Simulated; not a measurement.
Here is the system:

```yaml
crystal:
  lattice:
    - [0.00000, 3.06666, 3.06666]
    - [3.06666, 0.00000, 3.06666]
    - [3.06666, 3.06666, 0.00000]
  atoms:
    - { symbol: Se, position: [0.25000, 0.25000, 0.25000] }
    - { symbol: Hg, position: [0.00000, 0.00000, 0.00000] }
```

A single point on HgSe, its geometry relaxed with PBEsol without spin-orbit coupling.

Calculations: DFT with PBEsol, PAW potentials and a 420 eV plane-wave cutoff, noncollinear with spin-orbit coupling. k-mesh 9×9×9 (Γ-centred); smearing 0.05 eV (Fermi–Dirac).

Problem. What is the computed band gap?

Solution. Zero.

Problem. What is the computed pressure?

Solution. -0.6 GPa.

Single points use the geometry relaxed with PBEsol. Stability against distortions was not tested. The cell is HgSe in the zinc blende structure (space group F-43m, No. 216). The zero gap is held by symmetry: the highest filled and lowest empty bands meet in one fourfold level at Γ, as expected for HgSe, a semimetal with inverted bands.
